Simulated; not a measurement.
The parent structure is LiH in the rock salt structure (space group Fm-3m, No. 225; a = 4.0071 Å). Axes: x, y, z lie along the cube axes.

The values are results of Kohn–Sham DFT with the PBE functional, run with PAW and 420 eV plane waves, spin-orbit coupling left out, not measurements.

Free-standing slabs (2 atom(s) a layer) normal to the z axis with 15 Å of vacuum; in-plane cell held at bulk.

One change was made to it. Results:

```json
[
 {"quantity": "band gap", "base": "2.98 eV", "after": "2.28 eV"},
 {"quantity": "smallest direct gap", "base": "2.98 eV", "after": "3.75 eV"},
 {"quantity": "gap character", "base": "–", "after": "indirect, M → Γ"}
]
```

### Question
Which of these changes matches the shifts?
A) 7 layers
B) 2 layers
C) 1 layer

### Answer
B, 2 layers. For comparison, the band gap in the other runs: 7 layers gives 2.39 eV; 1 layer gives 1.53 eV.

Semilocal Kohn–Sham gaps tend to fall short of experiment. Whether these cells are dynamically stable was not tested. k-point labels follow each cell's own Brillouin zone.
